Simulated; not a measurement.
The work function (top / bottom face where they differ) in a series of structures.

Cell A: a slab of Mo (bcc, Im-3m) cut along (110), 21 atoms, oblique cell of 6.32 × 5.48 Å (28.3 Å²), symmetry Cm within 0.02 Å, 9.9 Å thick under 16 Å of vacuum, in-plane vectors held at the crystal's; planes from bottom to top: Mo4 × 5 | N; added, foreign or displaced atoms, above the top plane: N bound to 3 Mo at 1.95–2.14 Å; spin state with PBE: run without spin, k-point mesh 9×10×1.
```
CELL_PARAMETERS angstrom
      6.32223     0.00000     0.00000
      3.16112     4.47049     0.00000
      0.00000     0.00000    26.40212
ATOMIC_POSITIONS crystal
  Mo 0.99985 0.00125 0.30714
  Mo 0.49893 0.00126 0.30715
  Mo 0.99822 0.50353 0.30641
  Mo 0.50076 0.49849 0.30636
  Mo 0.74941 0.50133 0.38785
  Mo 0.24923 0.50138 0.38784
  Mo 0.74925 0.00151 0.38751
  Mo 0.24974 0.00054 0.38675
  Mo 0.99790 0.00181 0.47293
  Mo 0.50022 0.00200 0.47292
  Mo 0.00118 0.49765 0.47223
  Mo 0.49741 0.50522 0.47224
  Mo 0.74996 0.50146 0.55891
  Mo 0.24858 0.50144 0.55893
  Mo 0.75137 0.99735 0.55558
  Mo 0.24921 0.00160 0.55737
  Mo 0.99929 0.00410 0.64225
  Mo 0.49650 0.00413 0.64223
  Mo 0.99152 0.51699 0.64109
  Mo 0.51226 0.47551 0.63735
  N  0.19671 0.10647 0.68255
```

Cell B: a slab of Mo (bcc, Im-3m) cut along (110), 6 atoms, oblique cell of 3.16 × 2.74 Å (7.1 Å²), symmetry Cm within 0.02 Å, 10.0 Å thick under 16 Å of vacuum, in-plane vectors held at the crystal's; planes from bottom to top: Mo × 5 | N; added, foreign or displaced atoms, above the top plane: N bound to 3 Mo at 1.95–1.99 Å; spin state with PBE: run without spin, k-point mesh 18×21×1.
```
Mo5N
1.0
    3.16112     0.00000     0.00000
    1.58056     2.23525     0.00000
    0.00000     0.00000    26.40212
Mo N
5 1
Cartesian
 -0.00010   0.05740   8.11306
  1.58046   0.05744  10.24925
  0.00002   0.05578  12.48886
  1.58066   0.03854  14.73253
  0.00007  -0.08383  17.07928
  1.58057   0.43348  18.09160
```

All numbers come from an electronic-structure code, plane waves with PAW, its PAW set soft_1, cutoff 420 eV, 500 eV for r2SCAN. The structures are at rest with PBE, within the held lattices; other levels are single points on them. Neutral cells; Fermi-Dirac smearing of at most 0.10 eV in the solids, energies taken to zero width. The lattices are those relaxed with PBE, so at other levels the solids can be strained, which adds to the spread. Larger cells are relaxed from a start prepared with the learned potential CHGNet till forces fall under 0.03 eV/Å, which some starts already meet. The structures are the rest points that the relaxations reached, not proven lowest. The d electrons get no Hubbard U. Values are for these cell sizes. The runs are scalar-relativistic, without spin-orbit coupling. A dispersion term ran beside these levels; it doesn't touch the electrons. Vacuum level less Fermi level; the slabs are metallic.

Problem. Give the work function (top / bottom face where they differ) (eV) at the level PBE, cell by cell.

Solution. 
```
system          PBE
------  -----------
A       4.92 / 4.54
B       6.35 / 4.55
```

With PBE the top face's value of B exceeds that of A by 1.43 eV.

Problem. How do the other levels compare?

Solution. 
```csv
system,r2SCAN
A,4.96 / 4.57
B,6.54 / 4.59
```

With r2SCAN the top face's value of B exceeds that of A by 1.58 eV.
